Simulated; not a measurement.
Data:

```xyz
2
Lattice="0.0000 3.0840 3.0840 3.0840 0.0000 3.0840 3.0840 3.0840 0.0000" Properties=species:S:1:pos:R:3 pbc="T T T"
In     4.6261     4.6261     4.6261
As     0.0000     0.0000     0.0000
```

Calculation: PBEsol, rigid bands (plane waves, PAW, scalar-relativistic). Condition of this run: hydrostatic pressure -2 GPa (the target of the relaxation). Cell: cell and atoms relaxed with PBEsol, then loaded as said.

Q: Is this a good metal at this level?

A: No. No gap is resolved, and few carriers conduct, as in a semimetal or a zero-gap semiconductor. N(E_F) = 0.0056 states/eV a cell at 300 K and the Drude plasma energy along the best axis is 0.199 eV, against 9 to 13 eV for Cu, Ag and Al at such levels.

Measured InAs at ambient pressure is a semiconductor with a small direct gap. Semilocal functionals such as PBEsol underestimate gaps and can close one this small. Spin-orbit coupling is left out too.
